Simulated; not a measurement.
Start from PbTe in the rock salt structure (space group Fm-3m, No. 225; a = 6.5343 Å). Axes: x, y, z lie along the cube axes.

All numbers come from r2SCAN/PAW, without spin-orbit coupling.

Base values:

| Property | Result |
|---|---|
| Valley order | L along ⟨111⟩ 1.09 eV; a point along ⟨110⟩, about 0.5 Å⁻¹ from Γ 1.61 eV; a point along ⟨100⟩, about 0.3 Å⁻¹ from Γ 2.01 eV |

Now apply this change: tensor shear ε_xy = +0.29 % (engineering shear γ = 0.0058), atoms relaxed at fixed cell.

Task: Predict the new valley order.

Result: The valley order (the lowest conduction-band minima on the path, energy above the VBM, named in the base's zone) changes from L along ⟨111⟩ 1.09 eV; a point along ⟨110⟩, about 0.5 Å⁻¹ from Γ 1.61 eV; a point along ⟨100⟩, about 0.3 Å⁻¹ from Γ 2.01 eV to L along [1-11] 1.06 eV; L along [111] 1.09 eV; a point along [1-10], about 0.5 Å⁻¹ from Γ 1.57 eV; a point along [110], about 0.6 Å⁻¹ from Γ 1.62 eV.

Spin-orbit coupling, missing from the scalar runs, can matter with Pb and Te. The levels and masses belong to the bands next to the band gap. The cells carry an imposed strain or load. No phonon test of stability was made.
